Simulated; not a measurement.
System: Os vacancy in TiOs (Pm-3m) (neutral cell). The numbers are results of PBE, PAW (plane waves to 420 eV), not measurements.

Cell of 36 host sites held at the relaxed PBE lattice; a 2×2×3 k-point mesh shifted by half a step; Fermi-Dirac width 0.10 eV, spin-restricted; finite-size errors left in. Static, classical nuclei. Spin-orbit coupling is left out. Forms of the defect that were not tried may lie lower.

Barriers: single points on a 3×3×5 k-point mesh shifted by half a step at the bands' geometries (they differ from the bands' own by up to 0.48 eV, and are uncertain by about as much).

The step: one Os atom jumps into the vacancy from a nearby Os site. Atoms about the jump, Cartesian Å from the middle of the jump, before and after:

| atom | x0 | y0 | z0 | x1 | y1 | z1 |
|---|---|---|---|---|---|---|
| Os1 | 1.55 | 0.00 | 0.00 | -1.55 | 0.00 | 0.00 |
| Ti2 | -0.02 | 1.52 | 1.52 | 0.02 | 1.52 | 1.52 |
| Ti3 | -0.02 | 1.53 | -1.52 | 0.02 | 1.53 | -1.52 |
| Ti4 | -0.02 | -1.53 | 1.52 | 0.02 | -1.53 | 1.52 |
| Ti5 | -0.02 | -1.52 | -1.52 | 0.02 | -1.52 | -1.52 |

Task: Where do these atoms stand at the saddle point, and how high is it?

Result: 
```csv
atom,x,y,z
Os1,0.00,0.01,0.00
Ti2,0.00,1.70,1.64
Ti3,0.00,1.70,-1.65
Ti4,0.00,-1.70,1.64
Ti5,0.00,-1.70,-1.64
```
It lies 5.04 eV above the start and 5.04 eV above the end. The saddle point's order was not checked, and it lies on a symmetry element of the cell, where a band can be held.
